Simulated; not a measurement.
The reference is MgTe in the wurtzite structure (space group P6_3mc, No. 186; a = 4.5614 Å, c = 7.4119 Å). Axes: x lies along a and z along c of the hexagonal cell.

Structures relaxed with PBEsol (PAW; 420 eV plane waves; spin-orbit coupling left out).

Base:

Simulated powder pattern, Cu Kα1, λ = 1.54056 Å (kinematic, ideal powder, no thermal factors, no anomalous dispersion; the 8 strongest lines at most, above 2 %, up to 2θ = 90°):

```tsv
2θ (°)	I/Imax (%)	hkl
22.49	45	(100)
23.99	37	(002)
25.53	100	(101)
33.12	24	(102)
39.48	41	(110)
43.15	43	(103)
46.73	36	(112)
47.61	18	(201)
```

After one change:

Simulated powder pattern, Cu Kα1, λ = 1.54056 Å (kinematic, ideal powder, no thermal factors, no anomalous dispersion; the 8 strongest lines at most, above 2 %, up to 2θ = 90°):

```tsv
2θ (°)	I/Imax (%)
22.49	47
24.59	37
25.67	100
33.57	24
39.48	42
43.96	41
47.07	37
47.69	18
```

Problem. Which of these changes matches the shifts?
A. uniaxial strain ε_zz = −1.20 %
B. uniaxial strain ε_zz = −3.00 %
C. uniaxial strain ε_zz = −1.80 %
D. uniaxial strain ε_zz = −2.40 %

Solution. D, uniaxial strain ε_zz = −2.40 %. Its volume per atom is 32.59 Å³ against 33.39 Å³, and its space group is P6_3mc (No. 186).

Stability against distortions was not tested.
